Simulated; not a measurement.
The reference is an 8-atom supercell of Ge in the diamond structure (space group Fd-3m, No. 227) at its relaxed geometry.

```
CELL_PARAMETERS angstrom
     -5.76221     0.00000     0.00000
      0.00000     0.00000     5.76221
      0.00000     5.76221     0.00000
ATOMIC_POSITIONS crystal
  Ge 0.50000 0.50000 0.50000
  Ge 0.00000 0.50000 0.00000
  Ge 0.00000 0.00000 0.50000
  Ge 0.50000 0.00000 0.00000
  Ge 0.25000 0.75000 0.75000
  Ge 0.75000 0.75000 0.25000
  Ge 0.75000 0.25000 0.75000
  Ge 0.25000 0.25000 0.25000
```

All numbers come from plane-wave PAW DFT at the PBE level (unnamed code 420 eV), no spin-orbit coupling, earlier PAW set.

One neutral defect a cell, atoms relaxed at fixed cell.

One change was made to it. Results:

```csv
quantity,base,after
pressure,0.0 GPa,-0.8 GPa
largest displacement of a host atom from its site in the perfect cell,–,0.69 Å
```

Problem. Which change produced these results?
A. Sn on a Ge site
B. Ni on a Ge site
C. Ge vacancy

Solution. C, Ge vacancy. For comparison, the pressure in the other runs: Sn on a Ge site gives 3.9 GPa; Ni on a Ge site gives -3.0 GPa.

Other magnetic orders, which the real material may have, were not ruled out. The cell is small, so the values are those of an ordered compound at a high defect concentration; dilute-limit values will differ. Starting moments died away, wholly or in part, for Ni on a Ge site; another magnetic solution may exist. Spin-polarised in the final run: Ni on a Ge site; the other runs are not.
